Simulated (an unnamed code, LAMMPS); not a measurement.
## Σ33 (118) [1-10] symmetric tilt, annealed from start 1, in Si (diamond structure)

Cell 31.42 × 15.47 × 26.66 Å, Si624, 624 atoms. Prepared with modified Tersoff potential of Kumagai et al. (Si.tersoff.mod) (LAMMPS): 40 ps at 1250 K, cooling over 40 ps and minimisation with the cell free along the normal, at the potential's lattice parameter; then scaled to the PBE one. 

These are PBE, support functions at accuracy medium on the grid of 420 eV (PAW; the unnamed code) values and carry that method's errors.

Basis: localised support functions (accuracy medium) on a full density matrix. k-points: zone centre alone; occupations: Fermi-Dirac, 0.020 eV; spin polarisation not allowed. No spin-orbit coupling.

* **energy over the perfect crystal(s), per atom**: 67 meV/atom
* **boundary energy (mean of two; the reference samples k-space alike but not identically)**: 0.69 J/m²
* **electronic character of the cell**: no gap resolved at this smearing
* **coordination (neighbours within 2.824 Å)**: 97.4 % 4-fold, 2.6 % 5-fold
* **Si-Si bonds, mean ± spread**: 2.384 ± 0.052 Å
* **bond angles, mean ± spread**: 109.3° ± 7.4°
* **pressure**: -0.67 GPa
* **cost of the final run**: around 40 core-minutes (rough), 13 SCF iterations, 14 GiB
